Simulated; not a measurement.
CdS under load (space group P6_3mc), the program with PBE with spin-orbit coupling, rigid bands. Condition of this run: hydrostatic pressure of -2.4 GPa (compression positive) (the target of the relaxation). Band gap 1.12 eV, N_c = 1.23e18 cm⁻³ and N_v = 5.00e19 cm⁻³ at 300 K, conductivity masses along y (a = (4.18, 0.00, 0.00) Å; b = (-2.09, 3.62, 0.00) Å; c = (0.00, 0.00, 6.81) Å) of 0.143 mₑ (electrons) and 1.28 mₑ (holes). Take k_BT = 0.02585 eV.

Q: What thermal injection velocity √(2k_BT/πm) limits a ballistic channel along the direction named?

A: 1.42e7 cm/s for electrons and 4.76e6 cm/s for holes, a ratio of √(m_h/m_e) = 2.99, for dilute carriers.

Q: Find the intrinsic carrier density and the intrinsic Fermi level.

A: n_i = √(N_c N_v) exp(−E_g/2k_BT) = 7.84e18 × exp(−21.66) = 3.1e9 cm⁻³. The level lies (k_BT/2) ln(N_v/N_c) = 48 meV from mid-gap (positive towards the conduction band). Each 0.1 eV added to the gap lowers n_i by a factor of 6.9.

Rigid bands with the computed gap; masses take one relaxation time for all states. Geometry: cell and atoms relaxed with PBEsol.
